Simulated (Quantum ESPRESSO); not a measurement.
Worked example: self-consistent single point of the (001) slab of La (cut from a parent of space group no. 194; 4 atoms in the cell) in Quantum ESPRESSO.

Level of theory: PBE, GBRV 1.5 ultrasoft (PBE) pseudopotentials (plane waves; Quantum ESPRESSO).

The change in words: lattice scaled in the plane by 0.98. Reference geometry:
```xyz
4
Lattice="3.8354 0.0000 0.0000 -1.9177 3.3216 0.0000 0.0000 0.0000 23.0310" Properties=species:S:1:pos:R:3 pbc="T T T"
La     0.0000     0.0000    16.0310
La     0.0000     0.0000    10.0103
La     0.0000     2.2144     7.0000
La     1.9177     1.1072    13.0206
```

Reference input (self-consistent single point, DFT, PBE, plane waves, GBRV 1.5 ultrasoft (PBE) pseudopotentials): ecutwfc = 40 Ry; ecutrho = 200 Ry; occupations = smearing; smearing = gauss; degauss = 0.019992 Ry; mixing_mode = local-TF; potentials = {La: la_pbe_v1.uspp.F.UPF}; K_POINTS = automatic 10 10 1 0 0 0; conv_thr = 1e-09 Ry; mixing_beta = 0.2. This run's input differs from it in these lines:

```diff
@@ -11,3 +11,3 @@
   ibrav = 4
-  A = 3.83541187
+  A = 3.75870391
   C = 23.03100000
```

Output, abridged:

```
     Self-consistent Calculation

     iteration #  1     ecut=    40.00 Ry     beta= 0.20

---- Real-time Memory Report at c_bands before calling an iterative solver
           842 MiB given to the printing process from OS
           111 MiB allocation reported by mallinfo(arena+hblkhd)
------------------

     negative rho (up, down):  2.638E-01 0.000E+00

     total energy              =    -410.37821740 Ry
     estimated scf accuracy    <       2.88631136 Ry

     iteration #  2     ecut=    40.00 Ry     beta= 0.20

---- Real-time Memory Report at c_bands before calling an iterative solver
   [... lines left out ...]
           951 MiB given to the printing process from OS
           157 MiB allocation reported by mallinfo(arena+hblkhd)
------------------

     negative rho (up, down):  2.070E-01 0.000E+00

     total energy              =    -410.20272462 Ry
     estimated scf accuracy    <          1.9E-09 Ry

     iteration # 32     ecut=    40.00 Ry     beta= 0.20

---- Real-time Memory Report at c_bands before calling an iterative solver
           951 MiB given to the printing process from OS
           157 MiB allocation reported by mallinfo(arena+hblkhd)
------------------

     negative rho (up, down):  2.070E-01 0.000E+00
     End of self-consistent calculation

     the Fermi energy is     4.5780 ev

!    total energy              =    -410.20272462 Ry
     estimated scf accuracy    <          9.1E-10 Ry
     smearing contrib. (-TS)   =      -0.02065211 Ry
     internal energy E=F+TS    =    -410.18207251 Ry

     convergence has been achieved in  32 iterations

     negative rho (up, down):  2.070E-01 0.000E+00

     Forces acting on atoms (cartesian axes, Ry/au):

     atom    1 type  1   force =     0.00000000    0.00000000   -0.00487607
     atom    2 type  1   force =     0.00000000    0.00000000   -0.01235402
     atom    3 type  1   force =     0.00000000    0.00000000    0.00834071
     atom    4 type  1   force =     0.00000000    0.00000000    0.00888937

     Total force =     0.018027     Total SCF correction =     0.000039

     negative rho (up, down):  2.070E-01 0.000E+00
          total   stress  (Ry/bohr**3)                   (kbar)     P=       -3.44
  -0.00002118   0.00000000   0.00000000           -3.12        0.00        0.00
   0.00000000  -0.00002118   0.00000000            0.00       -3.12        0.00
   0.00000000   0.00000000  -0.00002780            0.00        0.00       -4.09

   JOB DONE.
```

The run converged in 32 iterations. Against the reference run the free energy falls by 11.9 meV/atom and the largest force moves little (0.316 to 0.318 eV/Å). The full log also holds: “c_bands:  1 eigenvalues not converged”.

The starting cell comes from a database of computed structures (which also holds hypothetical and non-ambient phases and stackings), without a prior relaxation at this level. The slab is cut from that crystal, and its faces are unrelaxed. Its lattice was rescaled in the plane by a random factor within 2.5 % of one. For this run, on top of that: lattice scaled in the plane by 0.98. The two faces of this cut differ, and no dipole correction was used.

Cost on one core of a shared machine: roughly 3 min.
